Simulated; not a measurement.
**Input and output of a self-consistent single point for MgBr₂ (P-3m1, 3 atoms in the cell) (unnamed code)**

Computed with LDA (PW92), default PAW files made with PBE (plane waves; the unnamed code).

This input was run:

Unnamed-code input:
```yaml
# MgBr2
crystal:
  lattice:
    - [3.83818300, 0.00000000, 0.00000000]
    - [-1.91909100, 3.32396400, 0.00000000]
    - [0.00000000, 0.00000000, 6.36991000]
  atoms:
    - { symbol: Mg, position: [0.00000000, 0.00000000, 0.00000000] }
    - { symbol: Br, position: [0.33333300, 0.66666700, 0.23348000] }
    - { symbol: Br, position: [0.66666700, 0.33333300, 0.76652000] }
basis:
  ecutwfc: 30.9 Ry
kpoints:
  mp_grid: { grid: [8, 8, 4] }
hamiltonian:
  xc: lda
  pseudopotentials: { kind: paw }
scf:
  occupations: { method: fixed }
output:
  forces: true
  eigenvalues: true
  stress: true
```

Output (repeated stretches shortened):

```
WARN the atoms were moved onto the symmetric positions of the space group found under crystal.symmetry.tolerance 1.0e-5 (fractional …
WARN dft: RAYON_NUM_THREADS=1 ignored (pool sized by the plan → 1); use --threads N
Pseudopotentials: kind: paw
Pseudopotential: Mg, paw, valence charge 10
Pseudopotential: Br, paw, valence charge 7
Crystal: 3 atoms, lattice volume = 81.267 Å³
Basis set: ecut = 420.4159175005146 eV, 1605 PW (Γ)
Bands: 16, of which v1, the nominal top of the filled ones, is band 12 counted from 1 (11 counted from 0)
Symmetry: 12 space group operations
Space group: P-3m1 (ITA 164), of the structure as read, at distance tolerance 4.3e-5 Å
k-points: 35 of 256
PAW frozen core: Mg, regenerated for the run's functional, and the local potential with it
PAW frozen core: Br, regenerated for the run's functional, and the local potential with it
Initial density: superposition of atomic densities (neutral atoms: chi_scale 0, normalization atom), corrected by the library's trained network
Initial wavefunctions: pseudopotential atomic-orbital guess
Eigensolver: davidson
Functional: x = slater, c = lda
SCF iter   1: F=—  HF=-7293.828303 eV  |F-HF|=—  |Δ(HF+E_count)|=         —  Δρ=4.84e-3  dr2=8.81e-3  ethr=1.77e-3  ⟨swp⟩=5.7  Hψ=2862  notcnv=0  defer=65
all-band conjugate gradients solve this SCF's bands
preconditioner: auto → Resta (q_TF=auto, 2.226 Å⁻¹)
SCF iter   2: F=—  HF=-7293.823515 eV  |F-HF|=—  |Δ(HF+E_count)|=   4.79e-3  Δρ=2.33e-3  dr2=2.75e-3  ethr=3.67e-5  ⟨swp⟩=2.0  Hψ=1331  notcnv=0  defer=69
SCF iter   3: F=—  HF=-7293.822807 eV  |F-HF|=—  |Δ(HF+E_count)|=   7.08e-4  Δρ=4.75e-4  dr2=1.58e-4  ethr=1.15e-5  ⟨swp⟩=2.3  Hψ=983  notcnv=0  defer=70
SCF iter   4: F=—  HF=-7293.822793 eV  |F-HF|=—  |Δ(HF+E_count)|=   1.43e-5  Δρ=6.92e-5  dr2=5.29e-6  ethr=6.57e-7  ⟨swp⟩=1.7  Hψ=731  notcnv=0  defer=63
SCF iter   5: F=—  HF=-7293.822800 eV  |F-HF|=—  |Δ(HF+E_count)|=   6.82e-6  Δρ=2.11e-5  dr2=5.51e-7  ethr=2.21e-8  ⟨swp⟩=2.0  Hψ=754  notcnv=0  defer=38
SCF iter   6: F=-7293.822800 eV  HF=-7293.822800 eV  |F-HF|=9.36e-9  |Δ(HF+E_count)|=   3.65e-7  Δρ=3.67e-6  dr2=1.64e-8  ethr=4.17e-10  ⟨swp⟩=8.3  Hψ=3139  notcnv=0
SCF 1 converged in 6 iterations: F = -7293.822800 eV  dr2 = 1.64e-8
SCF converged after 6 iterations
Free energy (F): -7293.822800 eV
Harris-Foulkes:  -7293.822800 eV  (|F-HF|=9.36e-9)
Internal energy: -7293.822800 eV  (E = F + TS)
E sigma→0 (E₀):  -7293.822800 eV
Fermi energy:    2.244789 eV
--- Per-component energies (eV) ---
  E_band       = -411.402275
  E_kinetic    = 345.226410
  E_local      = -2441.133554  (includes V_loc(G=0)·N_el)
  E_nonlocal   = 239.906408
  E_hartree    = 873.413056
  E_xc         = -552.207331
  E_vxc        = -248.354769  (∫ρ·V_xc dr)
  E_paw        = -4593.126141  (= ΣΔE_a)
  E_vpaw       = -53.873774  (= ΣTr[D̂ρ^β])
  E_aug_tail   = -0.000001  (compensation charges beyond the density's cutoff)
  E_ewald      = -1166.465149
  E_core_change = 0.563502  (= ΣΔE_core)
  E_smearing   = -0.000000  (= −TS)
  E_closure    = -0.000000  (closes the sum)
  Σ components = -7293.822800   (vs F -7293.822800, Δ=0.00e0)
--- Forces (eV/Å), atoms counted from 1 ---
  atom   1  Mg     0.00000000    -0.00000000     0.00000000
  atom   2  Br    -0.00000000     0.00000000    -0.08592960
  atom   3  Br     0.00000000    -0.00000000     0.08592960
  max |Σ_I F_I| component: 1.85e-17 eV/Å
--- Stress (GPa, compression-positive) ---
       -1.829560       0.000000       0.000000
        0.000000      -1.829560      -0.000000
        0.000000      -0.000000      -1.242088
  P = ⅓ Tr σ = -1.6337 GPa (-16.337 kbar)
  The stress holds the Pulay correction. Without it, at fixed plane waves, as pw.x and ABINIT print it: P = -1.6576 GPa
--- Band table (eV; the first three rows and the last of 35) ---
  k-point 0: bands = ["-71.3226", "-38.7506", "-38.7480", "-38.7480", "-11.6472", "-10.9854", "-1.1458", "1.6929", "1.6929", "2.1016", "2.1016", "2.2448", "6.3090", "7.9435", "10.9260", "10.9260"]
  k-point 1: bands = ["-71.3226", "-38.7506", "-38.7480", "-38.7480", "-11.6007", "-11.0450", "-0.8725", "1.6677", "1.7223", "1.7223", "2.0706", "2.0706", "6.8789", "7.9651", "10.8449", "10.8449"]
  k-point 2: bands = ["-71.3226", "-38.7506", "-38.7480", "-38.7480", "-11.5420", "-11.1168", "-0.4644", "1.0167", "1.7581", "1.7581", "2.0330", "2.0330", "7.5016", "7.9123", "10.7769", "10.7769"]
  k-point 34: bands = ["-71.3225", "-38.7506", "-38.7501", "-38.7497", "-10.8981", "-10.8495", "-0.9815", "-0.5801", "-0.2038", "0.3752", "1.6569", "1.7413", "8.5300", "9.5041", "9.7609", "11.4003"]
```

The run converged in 6 iterations.

The starting cell comes from a database of computed structures (which also holds hypothetical and non-ambient phases and stackings), without a prior relaxation at this level. Its lattice was rescaled by up to half a per cent. The unnamed code's pressure includes its estimate of the finite-basis (Pulay) stress.
